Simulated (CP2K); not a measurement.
# Worked example: self-consistent single point of LiCl (Fm-3m, 2 atoms in the cell) in CP2K

Level of theory: PBEsol, GPW, DZVP-MOLOPT-SR-GTH basis, GTH-PBE potentials (GTH_POTENTIALS) run with CP2K.

The input file:

```
&GLOBAL
  PROJECT bulk
  RUN_TYPE ENERGY_FORCE
  PRINT_LEVEL LOW
&END GLOBAL
&FORCE_EVAL
  METHOD Quickstep
  STRESS_TENSOR ANALYTICAL
  &DFT
    BASIS_SET_FILE_NAME BASIS_MOLOPT
    POTENTIAL_FILE_NAME GTH_POTENTIALS
    &QS
      METHOD GPW
      EPS_DEFAULT 1E-10
    &END QS
    &MGRID
      CUTOFF 400
      REL_CUTOFF 60
      NGRIDS 4
    &END MGRID
    &SCF
      SCF_GUESS ATOMIC
      EPS_SCF 1E-6
      MAX_SCF 100
      ADDED_MOS 4
      &DIAGONALIZATION
        ALGORITHM STANDARD
      &END DIAGONALIZATION
      &MIXING
        METHOD BROYDEN_MIXING
        ALPHA 0.3
        NBUFFER 10
      &END MIXING
      &SMEAR ON
        METHOD FERMI_DIRAC
        ELECTRONIC_TEMPERATURE [K] 580.23
      &END SMEAR
    &END SCF
    &KPOINTS
      SCHEME MONKHORST-PACK 4 4 4
      GAMMA_CENTERED T
    &END KPOINTS
    &XC
      &XC_FUNCTIONAL
        &PBE
          PARAMETRIZATION PBESOL
        &END PBE
      &END XC_FUNCTIONAL
    &END XC
    &PRINT
      &MO
        EIGENVALUES T
        OCCUPATION_NUMBERS T
        NDIGITS 8
        FILENAME mo
        &EACH
          QS_SCF 0
        &END EACH
        ADD_LAST NUMERIC
      &END MO
      &MULLIKEN OFF
      &END MULLIKEN
    &END PRINT
  &END DFT
  &SUBSYS
    &CELL
      A 3.64543200 0.00000000 0.00000000
      B 1.82271600 3.15703700 0.00000000
      C 1.82271600 1.05234600 2.97648300
      PERIODIC XYZ
    &END CELL
    &COORD
      SCALED
      Li       0.00000000     0.00000000     0.00000000
      Cl       0.50000000     0.50000000     0.50000000
    &END COORD
    &KIND Li
      BASIS_SET DZVP-MOLOPT-SR-GTH-q3
      POTENTIAL GTH-PBE-q3
    &END KIND
    &KIND Cl
      BASIS_SET DZVP-MOLOPT-SR-GTH-q7
      POTENTIAL GTH-PBE-q7
    &END KIND
  &END SUBSYS
  &PRINT
    &FORCES ON
    &END FORCES
    &STRESS_TENSOR ON
    &END STRESS_TENSOR
  &END PRINT
&END FORCE_EVAL
```

Output (repeated stretches shortened):

```
 GLOBAL| Method name                                                        CP2K
 GLOBAL| Project name                                                       bulk
 GLOBAL| Run type                                                   ENERGY_FORCE

 TOTAL NUMBERS AND MAXIMUM NUMBERS

  Total number of            - Atomic kinds:                                   2
                             - Atoms:                                          2
                             - Shell sets:                                     2
                             - Shells:                                         9
                             - Primitive Cartesian functions:                  9
                             - Cartesian basis functions:                     20
                             - Spherical basis functions:                     19

  Maximum angular momentum of- Orbital basis functions:                        2
                             - Local part of the GTH pseudopotential:          6
                             - Non-local part of the GTH pseudopotential:      2

 SCF PARAMETERS         Density guess:                                    ATOMIC
                        max_scf:                                             100
                        max_diis:                                              4
                        eps_scf:                                        1.00E-06
                        eps_diis:                                       1.00E-01
                        eps_eigval:                                     1.00E-05
                        level_shift [a.u.]:                             0.000000
                        added MOs                                         4    0
                        Mixing method:                            BROYDEN_MIXING
                                                charge density mixing in g-space
                        Smear method:                                FERMI_DIRAC
                        Electronic temperature [K]:                        580.2
                        Electronic temperature [a.u.]:                  1.84E-03
                        Accuracy threshold:                             1.00E-10
                        No outer SCF

 Extrapolation method: initial_guess

 Number of electrons:                                                         10
 Number of occupied orbitals:                                                  5
 Number of molecular orbitals:                                                 9

 Number of orbital functions:                                                 19
 Number of independent orbital functions:                                     19

 SCF WAVEFUNCTION OPTIMIZATION

  Step     Update method      Time    Convergence         Total energy    Change
     1 NoMix/Diag. 0.30E+00      -     1.92266735       -22.4998597549 -2.25E+01
     2 Broy./Diag. 0.30E+00      -     0.02318162       -22.2686787142  2.31E-01
     3 Broy./Diag. 0.30E+00      -     0.02526531       -22.4187211696 -1.50E-01
     4 Broy./Diag. 0.30E+00      -     0.00583367       -22.4827076597 -6.40E-02
     5 Broy./Diag. 0.30E+00      -     0.00049123       -22.4745046565  8.20E-03
     6 Broy./Diag. 0.30E+00      -     0.00008389       -22.4742954353  2.09E-04
     7 Broy./Diag. 0.30E+00      -     0.00001252       -22.4744643910 -1.69E-04
     8 Broy./Diag. 0.30E+00      -     0.00001985       -22.4743875112  7.69E-05
     9 Broy./Diag. 0.30E+00      -     0.00000098       -22.4743861656  1.35E-06

  *** SCF run converged in     9 steps ***

  Electronic density on regular grids:         -9.9999999997        0.0000000003
  Core density on regular grids:                9.9999999989       -0.0000000011
  Total charge density on r-space grids:       -0.0000000009
  Total charge density g-space grids:          -0.0000000009

  Overlap energy of the core charge distribution:               0.00000000000000
  Self energy of the core charge distribution:                -40.06090061227819
  Core Hamiltonian energy:                                      8.07567332080593
  Hartree energy:                                              14.20842872218081
  Exchange-correlation energy:                                 -4.69758759632667
  Electronic entropic energy:                                  -0.00000000000000
  Fermi energy:                                                 0.14976927987051

  Total energy:                                               -22.47438616561812
  Total energy (extrapolated to T->0):                        -22.47438616561812

 ENERGY| Total FORCE_EVAL ( QS ) energy [hartree]            -22.474388752064730

 FORCES| Atomic forces [hartree/bohr]
 FORCES|   Atom     x               y               z               |f|
 FORCES|      1  2.56728129E-16  5.77972598E-17  2.37459986E-16   3.54453242E-16
 FORCES|      2 -1.21543415E-14 -1.75180537E-14  7.38306838E-15   2.25636859E-14
 FORCES| Sum    -1.18976133E-14 -1.74602564E-14  7.62052836E-15
 FORCES| Total atomic force                                       2.24607705E-14

 STRESS| Analytical stress tensor [bar]
 STRESS|                        x                   y                   z
 STRESS|      x       -1.32174900983E+04   4.41736202137E+00   3.12354924319E+00
 STRESS|      y        4.41736202137E+00  -1.32226268424E+04   1.78127116175E+00
 STRESS|      z        3.12354924319E+00   1.78127116175E+00  -1.32239014081E+04
 STRESS| 1/3 Trace                                            -1.32213394496E+04
```

The run converged in 9 iterations.

The starting cell has typed, rounded lattice constants, without a prior relaxation at this level. Its lattice was rescaled by up to half a per cent. Values carry the incompleteness of an atom-centred basis. The potentials were made for another functional than the one used.
